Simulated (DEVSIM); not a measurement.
Device: Pt/ZrO2/p-Si capacitor, at 300 K.

| layer (left to right) | material | thickness (nm) | Na (cm⁻³) |
|---|---|---|---|
| 1 | ZrO2 | 5.20 | - |
| 2 | Si | 2400 | 5.9e16 |

Metal gate on the left, work function 5.6 eV. Fixed charge at the semiconductor interface 0 cm⁻² (in units of +e); interface traps 4.9e10 cm⁻² eV⁻¹, uniform in energy, neutral level at 0.3 of the gap above the valence band.

The device is made up for the run: typed textbook-type constants, with dimensions and the other settings drawn at random. Values at 300 K.

```
parameter      ZrO2       Si
-------------  ----  -------
gap (eV)        5.7    1.124
affinity (eV)   2.6     4.05
permittivity     25     11.7
Nc (cm⁻³)         -  2.86e19
Nv (cm⁻³)         -   3.1e19
```

DEVSIM, 1D Poisson equation in equilibrium, Boltzmann statistics, complete ionisation; no quantum confinement or tunnelling. Metal contacts follow the ideal Schottky-Mott rule: no Fermi-level pinning, no interface dipoles.

The gate work function was swept, all else fixed.

```
gate work function (eV)  flat-band voltage (V)  threshold voltage (band bending 2φF) (V)
-----------------------  ---------------------  ----------------------------------------
5.3                                       0.29                                      1.12
5.45                                      0.44                                      1.27
5.6                                       0.59                                      1.42
5.75                                      0.74                                      1.57
5.9                                       0.89                                      1.72
```

From the first row to the last the flat-band voltage goes from 0.29 to 0.89. From the first row to the last the threshold voltage (band bending 2φF) goes from 1.12 to 1.72.
